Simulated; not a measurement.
```
CELL_PARAMETERS angstrom
     15.00000     0.00000     0.00000
      0.00000    15.50000     0.00000
      0.00000     0.00000     6.16342
ATOMIC_POSITIONS crystal
  Zn 0.39796 0.44299 0.00917
  S  0.36363 0.42381 0.36683
  Zn 0.39796 0.55701 0.50917
  S  0.36363 0.57619 0.86683
  Zn 0.50000 0.38598 0.50917
  S  0.50000 0.34762 0.86683
  Zn 0.50000 0.61402 0.00917
  S  0.50000 0.65238 0.36683
  Zn 0.60204 0.44299 0.00917
  S  0.63637 0.42381 0.36683
  Zn 0.60204 0.55701 0.50917
  S  0.63637 0.57619 0.86683
```

Calculation: PBE (plane waves to 420 eV, PAW). Mesh 1×1×6. No spin polarisation, so a magnetic state wasn't tested. Isolated but for its images some 11 Å away. An idealised model, cut from the bulk lattice. Only distortions within the start's symmetry and period were free.

Problem. Tabulate the two highest filled and two lowest empty levels along the axis, from the valence top.

Solution. 
```csv
k (2π/c),v2 (eV),v1 (eV),c1 (eV),c2 (eV)
0.000,-0.23,0.00,3.01,3.08
0.042,-0.24,-0.02,3.03,3.07
0.083,-0.27,-0.07,3.04,3.10
0.125,-0.26,-0.15,3.00,3.19
0.167,-0.24,-0.24,2.96,3.31
0.208,-0.24,-0.24,2.92,3.43
0.250,-0.24,-0.24,2.90,3.55
0.292,-0.25,-0.25,2.90,3.62
0.333,-0.28,-0.28,2.92,3.60
0.375,-0.33,-0.33,2.95,3.52
0.417,-0.40,-0.40,3.02,3.42
0.458,-0.48,-0.48,3.10,3.31
0.500,-0.56,-0.56,3.19,3.19
```
